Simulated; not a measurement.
Ni with two functionals, tensor shear ε_xz = −2.71 %

The reference is Ni in the fcc (Cu type) structure (space group Fm-3m, No. 225; a = 3.5206 Å; ferromagnetic; relaxed with 0.1 eV smearing). Axes: x, y, z lie along the cube axes.

(Cell as relaxed with PBE.)

Levels (PAW): PBE (420 eV, without spin-orbit coupling); r2SCAN (500 eV, spin-orbit coupling left out).

Each level relaxes its own structure.

| base | PBE | r2SCAN |
|---|---|---|
| volume per atom | 10.91 Å³ | 10.53 Å³ |
| lattice parameter a | 3.521 Å | 3.479 Å |
| band gap | zero | zero |
| largest site moment | 0.67 μB | 0.79 μB |

It is then changed as follows: tensor shear ε_xz = −2.71 % (engineering shear γ = -0.0542); the atoms relax in the strained cell.

```csv
quantity,PBE,r2SCAN
largest site moment,0.67 μB,0.80 μB
magnetic state,ferromagnetic,ferromagnetic
"stress (xx, yy, zz, yz, xz, xy; compression positive)","(1.1, -0.2, 1.1, 0.0, 7.2, 0.0) GPa","(1.2, -0.2, 1.2, 0.0, 8.0, 0.0) GPa"
shortest interatomic distance,2.422 Å,2.393 Å
```

PBE's largest site moment lies 0.13 μB below r2SCAN's; PBE's shortest interatomic distance lies 0.029 Å above r2SCAN's (1.2 %); the two agree on the magnetic state. Neither level is exact; r2SCAN is the comparison here, not a measurement.

Only ferromagnetic order, which real nickel has, was run. Stability against distortions was not tested.
